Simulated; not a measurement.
Take GaAs in the zinc blende structure (space group F-43m, No. 216; a = 5.659 Å) as the base.

Modification: a fraction x = 0.5 of the Ga sites is given to Al, ordered in a cell of 8 atoms (starting symmetry Cm) and fully relaxed.

The other end (x = 1) is AlAs in the zinc blende structure (space group F-43m, No. 216): 22.84 Å³/atom, gap 1.34 eV.

Levels (PAW): PBEsol (420 eV, without spin-orbit coupling); PBEsol+SOC (420 eV, noncollinear with spin-orbit coupling).

The geometry is relaxed with PBEsol.

- PBEsol band gap: 1.12 eV
- PBEsol pressure: 0.00 GPa
- PBEsol valence-band top at Γ: 0.00, -0.01, -0.01 eV
- PBEsol gap character: direct at Γ

Question: Predict the band gap, pressure, valence-band top at Γ and gap character from PBEsol+SOC.

Answer: The band gap drops by 0.10 eV (1.12 eV → 1.02 eV); the pressure is still 0.00 GPa; the valence-band top at Γ (three highest Kramers pairs, from the VBM) becomes 0.00, -0.01, -0.32 eV (PBEsol: 0.00, -0.01, -0.01 eV); the gap character (in this cell's own zone, which can be folded) is still direct at Γ.

Single points use the geometry relaxed with PBEsol. The spin-orbit shifts are approximate. These are small ordered cells, not random alloys; other orderings at the same x differ. Whether these cells are dynamically stable was not tested. Labels are those of the standard path for the cell's own space group.
